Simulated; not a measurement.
## ZnSiP2 under a change: uniaxial strain ε_zz = −3.00 %

The parent structure is ZnSiP$_{2}$ in the chalcopyrite structure (space group I-42d, No. 122; a = 5.4185 Å, c = 10.5397 Å). Axes: x, y, z lie along a, b, c of the conventional cell.

One thing is altered: the cell is compressed by 3.00 % along z with no lateral relaxation, atoms relaxed at fixed cell.

Method: PBE, scalar-relativistic without spin-orbit coupling. Γ-centred 9×9×9 mesh, Fermi–Dirac width 0.05 eV.

```csv
quantity,base,changed,shift
volume per atom,19.34 Å³,18.76 Å³,-0.58 Å³
space group,I-42d (No. 122),I-42d (No. 122),–
energy relative to the base (free energy F),0 meV/atom,+7.4 meV/atom,+7.4 meV/atom
"pressure (mean of the normal stresses, compression positive)",0.00 GPa,2.74 GPa,+2.74 GPa
band gap,1.36 eV,1.08 eV,-0.28 eV
gap character,direct at Γ,direct at Γ,–
width of the top valence band,1.19 eV,1.33 eV,+0.146 eV
electron mass,"1.5 mₑ along c, 0.26 mₑ across (at Γ)","1.5 mₑ along z, 0.26 mₑ across (at Γ)",–
hole mass,"0.16 mₑ along c, 0.40 mₑ across (at Γ)","0.17 mₑ along z, 0.37 mₑ across (at Γ)",–
"valence-band top at Γ (three highest levels, from the VBM)","0.00, -0.13, -0.13 eV","0.00, -0.27, -0.27 eV",–
"stress (xx, yy, zz, yz, xz, xy; compression positive)",–,"(2.06, 2.06, 4.11, 0.00, 0.00, 0.00) GPa",–
```

Final structure:

```yaml
crystal:
  lattice:
    - [-2.70926, 2.70926, 5.11173]
    - [2.70926, -2.70926, 5.11173]
    - [2.70926, 2.70926, -5.11173]
  atoms:
    - { symbol: Zn, position: [0.00000, 0.00000, 0.00000] }
    - { symbol: Zn, position: [0.75000, 0.25000, 0.50000] }
    - { symbol: Si, position: [0.50000, 0.50000, 0.00000] }
    - { symbol: Si, position: [0.25000, 0.75000, 0.50000] }
    - { symbol: P, position: [0.87500, 0.85798, 0.48298] }
    - { symbol: P, position: [0.14202, 0.62500, 0.01702] }
    - { symbol: P, position: [0.37500, 0.39202, 0.51702] }
    - { symbol: P, position: [0.60798, 0.12500, 0.98298] }
```

Effective masses come from finite differences of ±0.01 Å⁻¹. Gaps are Kohn–Sham eigenvalue differences; semilocal functionals usually give less than the measured gap. Stability against distortions was not tested.
